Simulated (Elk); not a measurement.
Band structure of AlB2 (P6/mmm, 3 atoms in the cell).

```yaml
crystal:
  lattice:
    - [1.51599, -2.62577, 0.00000]
    - [1.51599, 2.62577, 0.00000]
    - [0.00000, 0.00000, 3.28380]
  atoms:
    - { symbol: Al, position: [0.00000, 0.00000, 0.00000] }
    - { symbol: B, position: [0.33333, 0.66667, 0.50000] }
    - { symbol: B, position: [0.66667, 0.33333, 0.50000] }
```

Level of theory: PBE, all-electron FP-LAPW, Elk's shipped species files, default APW+lo basis in Elk.

Settings: xctype = 20; rgkmax = 7; stype = 0; swidth = 0.00499791 Ha; ngridk = 16 16 13; rmtscf = 0.85.

The starting cell has typed, rounded lattice constants, without a prior relaxation at this level. Its lattice was rescaled by a random factor within 2.5 % of one. Values depend on the basis (sphere radii, cutoffs, local orbitals), which need not be converged.

Levels in eV from the Fermi level, bands 4 to 11:
```
point       4       5      6      7      8      9    10     11
-----  ------  ------  -----  -----  -----  -----  ----  -----
Γ      -15.69   -5.13  -1.70  -1.70  -0.70   3.17  3.17   6.60
M      -11.29  -11.07  -4.70  -1.41   0.98   1.18  3.22   3.75
K       -9.94   -9.94  -9.33   0.26   0.26   4.14  4.14   4.92
A      -13.65  -11.26  -1.05  -1.05   4.40   4.40  6.21   9.16
L       -9.57   -9.55  -6.88  -5.16  -4.00   3.46  4.55   4.56
H       -8.37   -8.37  -8.07  -5.22  -5.22  -1.84  8.66  10.74
```

Bands cross the Fermi level along this path, so the cell is metallic at this level.
